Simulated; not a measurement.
Starting structure for H2S on the (110) surface of silicon (H on every dangling bond; a constructed slab, bottom: 2 Si), one in a cell of 42 Å², started at the site 'hollow H-H-H #2'.

```xyz
35
Lattice="7.7357 0.0000 0.0000 0.0000 5.4700 0.0000 0.0000 0.0000 31.5000" Properties=species:S:1:pos:R:3 pbc="T T T"
Si     1.9680     2.7230    10.9404
Si     5.8359     2.7230    10.9404
Si     0.0340     1.3830    10.9401
Si     3.9019     1.3830    10.9401
Si     0.0370     0.0007    12.8532
Si     3.9049     0.0007    12.8532
Si     1.9709     4.1051    12.8537
Si     5.8388     4.1051    12.8537
Si     1.9727     2.7362    14.7843
Si     5.8405     2.7362    14.7843
Si     0.0387     1.3697    14.7839
Si     3.9066     1.3697    14.7839
Si     0.0387     0.0012    16.7157
Si     3.9066     0.0012    16.7157
Si     1.9727     4.1047    16.7162
Si     5.8406     4.1047    16.7162
Si     1.9709     2.7357    18.6468
Si     5.8388     2.7357    18.6468
Si     0.0370     1.3701    18.6463
Si     3.9048     1.3701    18.6463
Si     0.0341    -0.0120    20.5596
Si     3.9020    -0.0120    20.5596
Si     1.9680     4.1180    20.5599
Si     5.8359     4.1180    20.5599
H      1.9693     3.5883     9.7119
H      5.8372     3.5883     9.7119
H      0.0350     0.5183     9.7111
H      3.9029     0.5183     9.7111
H      0.0354     0.8533    21.7881
H      3.9032     0.8533    21.7881
H      1.9689     3.2533    21.7889
H      5.8368     3.2533    21.7889
S      0.0350     4.1792    23.2889
H      0.9650     5.1492    23.3889
H      0.9650     3.2092    23.3889
```

The numbers are results of PBE with D3(BJ) dispersion (plane waves to 420 eV, PAW), not measurements.

Model: 35-atom slab, 12.1 Å thick at the start with caps and adatoms under the adsorbate (thin: gaps and levels are the slab's own), 3x4x1 mesh, Fermi-Dirac 0.01 eV, dipole correction, 16 atoms held, the rest relaxed; no symmetry held; no spin, no spin-orbit, no U. Held atoms (counted from 1): 1, 2, 3, 4, 5, 6, 7, 8, 9, 10, 11, 12, 25, 26, 27, 28.

Problem. Which atoms move most when this structure relaxes, how far, and what energy is gained?

Solution. the energy falls by 0.50 eV. At the end no host atom lies within bonding distance. In D3-corrected PBE it is, or lies within 0.03 eV of, the lowest of the starts that converged. Moves over a fifth of the largest (Å, atoms counted from 1):

| atom | Δx | Δy | Δz |
|---|---|---|---|
| H34 | -0.02 | -1.55 | 1.32 |
| H35 | -0.89 | -0.65 | -0.08 |
| S33 | -0.27 | -0.52 | 0.76 |

Path of the relaxation:

```json
[
 {"step": "1", "E − E_final (eV)": "0.496", "largest force component (eV/Å)": "0.986"},
 {"step": "5", "E − E_final (eV)": "0.046", "largest force component (eV/Å)": "0.065"},
 {"step": "8", "E − E_final (eV)": "0.031", "largest force component (eV/Å)": "0.184"},
 {"step": "13", "E − E_final (eV)": "0.017", "largest force component (eV/Å)": "0.202"},
 {"step": "18", "E − E_final (eV)": "0.011", "largest force component (eV/Å)": "0.071"},
 {"step": "22", "E − E_final (eV)": "0.008", "largest force component (eV/Å)": "0.257"},
 {"step": "25", "E − E_final (eV)": "0.004", "largest force component (eV/Å)": "0.018"},
 {"step": "29", "E − E_final (eV)": "0.000", "largest force component (eV/Å)": "0.016"}
]
```
